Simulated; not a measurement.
The parent structure is Ag2O (space group Pn-3m, No. 224; a = 4.8124 Å). Axes: x, y, z lie along the cube axes.

The values are results of Kohn–Sham DFT with the PBE functional, run with PAW and 420 eV plane waves, without spin-orbit coupling, not measurements.

Before the change:

| Item | Value |
|---|---|
| Shortest interatomic distance | 2.084 Å |
| Pressure | 0.0 GPa |
| Band gap | zero |

Modification: the cell is stretched by 0.60 % along z with no lateral relaxation, atoms relaxed at fixed cell.

Q: How does this affect the energy relative to the base?

A: The energy hardly moves.

Q: Estimate the effect on the shortest interatomic distance.

A: The shortest interatomic distance goes up by 0.004 Å to 2.088 Å.

Q: Estimate the effect on the pressure.

A: The pressure (mean of the normal stresses, compression positive) goes from zero to -0.4 GPa.

Q: What happens to the band gap?

A: The band gap stays zero.

A case with no gap was solved on a k-mesh chosen for an insulator, which is coarse for it. The cells carry an imposed strain or load. No phonon test of stability was made. No Hubbard U is applied, and correlation can decide whether such a compound is a metal. The final runs are not spin-polarised. A zero or small gap of Ag2O can be the functional's error rather than a property of the material.
